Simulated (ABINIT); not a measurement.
Input and output of a self-consistent single point for a defect of Ba (1 atoms in the cell) (ABINIT).

Method of the run: PBE, PAW (JTH v2.0 PBE PAW) (plane waves; ABINIT).

The change in words: 2 x 1 x 1 supercell, one Ba atom taken out, nothing relaxed; ngkpt: 6 6 6 → 3 6 6. Reference geometry:
```yaml
crystal:
  lattice:
    - [-2.49745, 2.49745, 2.49745]
    - [2.49745, -2.49745, 2.49745]
    - [2.49745, 2.49745, -2.49745]
  atoms:
    - { symbol: Ba, position: [0.00000, 0.00000, 0.00000] }
```

Reference input (self-consistent single point, DFT, PBE, plane waves, PAW (JTH v2.0 PBE PAW)): pseudos = [Ba.GGA_PBE-JTH.xml]; ecut = 544 eV; pawecutdg = 1088 eV; pawxcdev = 0; ixc = 11; occopt = 7; tsmear = 0.1 eV; ngkpt = 6 6 6; nshiftk = 1; shiftk = 0 0 0; potentials = JTH v2.0 PBE PAW; nband = 10. This run's input differs from it in these lines:

```diff
@@ -5,3 +5,3 @@
 rprim
-        -2.4974500000    2.4974500000    2.4974500000
+        -4.9949000000    4.9949000000    4.9949000000
          2.4974500000   -2.4974500000    2.4974500000
@@ -12,3 +12,3 @@
 typat 1
-xred    0.0000000000    0.0000000000    0.0000000000
+xred    0.5000000000    0.0000000000    0.0000000000
 ecut 544 eV
@@ -21,3 +21,3 @@
 kptopt 1
-ngkpt 6 6 6
+ngkpt 3 6 6
 nshiftk 1
```

Output (repeated stretches shortened):

```
--- !BeginCycle
solver: {iscf: 17, nstep: 100, nline: 4, wfoptalg: 10, }
tolerances: {tolvrs: 1.00E-10, }
...

     iter   Etot(hartree)      deltaE(h)  residm     nres2
 ETOT  1  -25.792724003065    -2.579E+01 2.491E-02 7.108E-01
 ETOT  2  -25.805734107648    -1.301E-02 5.242E-03 2.042E-01
 ETOT  3  -25.803182899720     2.551E-03 3.431E-04 3.030E-02
 ETOT  4  -25.802873628788     3.093E-04 5.740E-04 8.681E-03
 ETOT  5  -25.802789370306     8.426E-05 3.398E-05 2.162E-03
   [... 5 lines left out ...]
 ETOT 11  -25.802801023574    -2.727E-09 8.338E-05 1.332E-08
 ETOT 12  -25.802801023929    -3.550E-10 1.753E-04 8.437E-09
 ETOT 13  -25.802801024117    -1.881E-10 6.122E-05 7.320E-10
 ETOT 14  -25.802801024136    -1.920E-11 1.099E-04 4.607E-11
 At SCF step   14       nres2   =  4.61E-11 < tolvrs=  1.00E-10 =>converged.

 Cartesian components of stress tensor (hartree/bohr^3)
  sigma(1 1)=  2.41571310E-05  sigma(3 2)=  1.96169550E-05
  sigma(2 2)=  2.23830202E-07  sigma(3 1)=  0.00000000E+00
  sigma(3 3)=  2.23830202E-07  sigma(2 1)=  0.00000000E+00

 ----iterations are completed or convergence reached----

 reduced coordinates (array xred) for    1 atoms
       0.500000000000      0.000000000000      0.000000000000
 cartesian forces (eV/Angstrom) at end:
    1     -0.00000000000000    -0.00000000000000    -0.00000000000000
 frms,max,avg= 0.0000000E+00 0.0000000E+00   0.000E+00  0.000E+00  0.000E+00 e/A
 length scales=  1.889726132886  1.889726132886  1.889726132886 bohr
              =  1.000000000000  1.000000000000  1.000000000000 angstroms
   [... lines left out ...]
 Fermi (or HOMO) energy (hartree) =   0.00132   Average Vxc (hartree)=  -0.19626
 Fermi (or HOMO) energy (eV) =   0.03584   Average Vxc (eV)=  -5.34052
   [... lines left out ...]
'-kT*entropy'       : -4.66408092379281E-04
total_energy        : -2.58028019596841E+01
total_energy_eV     : -7.02129948788525E+02
...

-Cartesian components of stress tensor (GPa)         [Pressure= -2.4130E-01 GPa]
- sigma(1 1)=  7.10727213E-01  sigma(3 2)=  5.77150645E-01
- sigma(2 2)=  6.58531078E-03  sigma(3 1)=  0.00000000E+00
- sigma(3 3)=  6.58531078E-03  sigma(2 1)=  0.00000000E+00

 Calculation completed.
```

The run converged in 14 iterations. Against the reference run the free energy rises by 712 meV/atom. With one of two sites empty, the vacancies are direct neighbours of their own periodic images, so this is not the formation energy of an isolated vacancy.

The starting cell has typed, rounded lattice constants, without a prior relaxation at this level. Its lattice was rescaled by up to half a per cent.
